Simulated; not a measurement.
Worked example: self-consistent single point of a defect of Ir (1 atoms in the cell) in the unnamed code.

Level of theory: PBE (plane waves, PAW; the unnamed code).

The change in words: 2 x 1 x 1 supercell, one Ir atom taken out, nothing relaxed; kpoints.mp_grid.grid: 15 15 15 → 8 15 15. Reference geometry:
```
CELL_PARAMETERS angstrom
      0.00000     1.91040     1.91040
      1.91040     0.00000     1.91040
      1.91040     1.91040     0.00000
ATOMIC_POSITIONS crystal
  Ir 0.00000 0.00000 0.00000
```

Reference input (self-consistent single point, DFT, PBE, plane waves, default PAW files): basis.ecutwfc = 420 eV; kpoints.mp_grid.grid = 15 15 15; hamiltonian.xc = pbe; hamiltonian.pseudopotentials = {kind: paw} (the program's default PAW files); scf.occupations.method = gaussian; scf.occupations.width = 0.1 eV. This run's input differs from it in these lines:

Unnamed-code input:
```diff
@@ -3,3 +3,3 @@
   lattice:
-    - [0.000000, 1.910400, 1.910400]
+    - [0.000000, 3.820800, 3.820800]
     - [1.910400, 0.000000, 1.910400]
@@ -7,3 +7,3 @@
   atoms:
-    - { symbol: Ir, position_ang: [0.000000, 0.000000, 0.000000] }
+    - { symbol: Ir, position_ang: [0.000000, 1.910400, 1.910400] }
 basis:
@@ -11,3 +11,3 @@
 kpoints:
-  mp_grid: { grid: [15, 15, 15] }
+  mp_grid: { grid: [8, 15, 15] }
 hamiltonian:
```

The program printed (abridged):

```
SCF iter   1: F=—  HF=-11933.426926 eV  |F-HF|=—  |Δ(HF+E_count)|=         —  Δρ=5.78e-3  dr2=5.06e-3  ethr=1.77e-3  ⟨swp⟩=4.9  Hψ=32084  notcnv=0
all-band conjugate gradients solve this SCF's bands
preconditioner: auto → LDOS
SCF iter   2: F=—  HF=-11933.429234 eV  |F-HF|=—  |Δ(HF+E_count)|=   2.31e-3  Δρ=4.78e-3  dr2=4.18e-3  ethr=2.98e-5  ⟨swp⟩=2.6  Hψ=15424  notcnv=0  defer=69
SCF iter   3: F=—  HF=-11933.428358 eV  |F-HF|=—  |Δ(HF+E_count)|=   8.76e-4  Δρ=1.40e-3  dr2=4.86e-4  ethr=2.46e-5  ⟨swp⟩=2.0  Hψ=9426  notcnv=0  defer=69
SCF iter   4: F=—  HF=-11933.428315 eV  |F-HF|=—  |Δ(HF+E_count)|=   4.30e-5  Δρ=3.15e-4  dr2=3.72e-5  ethr=2.86e-6  ⟨swp⟩=1.2  Hψ=6362  notcnv=0  defer=69
SCF iter   5: F=—  HF=-11933.428313 eV  |F-HF|=—  |Δ(HF+E_count)|=   2.03e-6  Δρ=3.73e-5  dr2=6.27e-7  ethr=2.19e-7  ⟨swp⟩=2.4  Hψ=7986  notcnv=0  defer=69
SCF iter   6: F=-11933.428313 eV  HF=-11933.428313 eV  |F-HF|=2.26e-8  |Δ(HF+E_count)|=   6.59e-8  Δρ=1.19e-5  dr2=4.53e-8  ethr=5.88e-10  ⟨swp⟩=6.6  Hψ=29143  notcnv=0
SCF 1 converged in 6 iterations: F = -11933.428313 eV  dr2 = 4.53e-8
Free energy (F): -11933.428313 eV
Internal energy: -11933.407946 eV  (E = F + TS)
E sigma→0 (E₀):  -11933.418130 eV
Entropy (-TS):   -0.020367 eV (-20.367 meV/atom)
Fermi energy:    9.577657 eV
--- Forces (eV/Å), atoms counted from 1 ---
  atom   1  Ir     0.00000000     0.00000000     0.00000000
--- Stress (GPa, compression-positive) ---
      -16.967332      -7.595603      -7.595603
       -7.595605     -16.971945       7.602136
       -7.595605       7.602136     -16.971945
  P = ⅓ Tr σ = -16.9704 GPa (-169.704 kbar)
  The stress holds the Pulay correction. Without it, at fixed plane waves, as pw.x and ABINIT print it: P = -17.0103 GPa
```

The run converged in 6 iterations. Against the reference run the free energy goes up by 1.86 eV/atom. The supercell holds only two sites, so taking out one atom and repeating the cell removes every second close-packed plane of the crystal. The rise is that of this half-empty lattice, not the formation energy of an isolated vacancy, which needs a much larger supercell.

The starting cell has typed, rounded lattice constants, without a prior relaxation at this level. Its lattice was rescaled by up to half a per cent. Spin-orbit coupling is off. Spin polarisation is off.

The shear stresses of about 7.6 GPa are real for this cell, which is no longer cubic. The mesh has a lower symmetry than the crystal, which leaves small differences between stress components that should be equal in size.
